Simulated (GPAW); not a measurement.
# σxx against uniaxial strain in rock-salt MgS (space group 225): C11 (GPAW, PBE)

```
CELL_PARAMETERS angstrom
      0.00000     2.61411     2.61411
      2.57490     0.00000     2.61411
      2.57490     2.61411     0.00000
ATOMIC_POSITIONS crystal
  Mg 0.00000 0.00000 0.00000
  S  0.50000 0.50000 0.50000
```

Level of theory: PBE, GPAW PAW datasets PBE (gpaw-data 1.0.1) (plane waves; GPAW). Settings: mode = pw; ecut = 780 eV; xc = PBE; kpts = 12 12 12; mesh shift (steps) = 0 0 0; occupations.name = fermi-dirac; occupations.width = 0.01 eV; nbands = -4; convergence.density = 1e-06 e/electron; convergence.energy = 1e-06 eV/electron; convergence.bands = -2; symmetry.symmorphic = false; symmetry.tolerance = 0.0005; maxiter = 150. The cell above is the first row's. The rows stretch one cube axis (x) by the strain ε and hold the other two. Stress is positive in tension. In all rows fractional positions and the k mesh are held.

| ε (%) | σxx (GPa) |
|---|---|
| -1.5 | -2.25 |
| -1.0 | -1.44 |
| -0.5 | -0.68 |
| 0.0 | 0.04 |
| 0.5 | 0.71 |
| 1.0 | 1.34 |
| 1.5 | 1.94 |
| 2.0 | ? |

Fit σxx against ε with a parabola, and predict the withheld value at ε = 2.0.

Least squares gives σxx = 0.037 + 1.3943·ε - 0.0857·ε². Residuals (row less fit): -0.003, 0.003, 0.002, 0.003, -0.003, -0.006, 0.004; standard error 0.005 (degrees of freedom: 4). The slope at ε = 0, 1.3943 GPa per cent, gives C11 ≈ 100 × 1.3943 = 139 GPa, for the static lattice. At the withheld row, σxx = 0.037 + 1.3943 × 2.0 - 0.0857 × 2.0² = 2.483 GPa. The calculation gives 2.50 GPa, 0.017 GPa above the prediction (0.4 % of the range of σxx in the table). The row lies outside the fitted rows, so this is an extrapolation. From the scatter of the fitted rows alone, a prediction at this place has a standard error of 0.009 GPa, so the miss is 2.0 times that.

Carrying the step between the two nearest rows on in a straight line would have given 2.54, off by 0.04; series whose last step already gives the withheld value aren't shown. The reference cell has the volume at which an earlier scan in this program and functional put its minimum by a fit. The runs keep the symmetry of the cell, so they don't test it for distortions. The unstrained cell stands at a pressure of -0.04 GPa, and the constants belong to that pressure. By symmetry this strain leaves no force on the atoms; the largest in the rows is 0.000 eV/Å. Cutoffs and mesh are single choices, not tested for convergence of this quantity. Series with a scatter that would blur these digits, or in which a gap closes, are not shown. Strain series were run only where this level's volume lies within 10 % of a first guess from the measured size.
